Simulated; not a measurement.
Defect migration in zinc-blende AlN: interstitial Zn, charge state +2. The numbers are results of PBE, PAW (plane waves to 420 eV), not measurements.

Cell of 64 host sites held at the relaxed PBE lattice; the Γ point alone; Fermi-Dirac width 0.01 eV, spin-restricted; finite-size errors left in. No zero-point or tunnelling terms. The host's phase is taken as given; its stability against other phases was not computed. The charge state is imposed; whether it is stable for some Fermi level was not computed. Sites that were not tried may lie lower.

Barriers: single points on a 2×2×2 k-point mesh shifted by half a step at the bands' geometries.

A. several atoms move together, Al the farthest; the atom moves 2.15 Å along (0.00, 0.00, -0.49) of the unit cell; at the start the Zn atom holds a host Al site and a host atom stands off its site; at the end the Zn atom holds a host Al site and a host atom stands off its site; the moving atom starts with neighbours 2 N at 1.82, 2 N at 1.87 Å and ends with 2 N at 1.84, 2 N at 2.01 Å; the start lies 0.037 eV above the lowest site run; saddle order not checked, on a symmetry element.
B. several atoms move together, Al the farthest; the atom moves 1.87 Å along (0.00, -0.42, 0.00) of the unit cell; at the end the Zn atom holds a host Al site and a host atom stands off its site; the moving atom starts with neighbours 2 N at 1.84, 2 N at 2.04 Å and ends with 2 N at 1.82, 2 N at 1.87 Å; saddle order not checked, on a symmetry element.

A band can be held on a symmetry element, so unchecked saddle points there may be too high.

Question: Order them by forward barrier (lowest first) at the level PBE, PAW.

Answer: B (1.70 eV), A (2.60 eV)
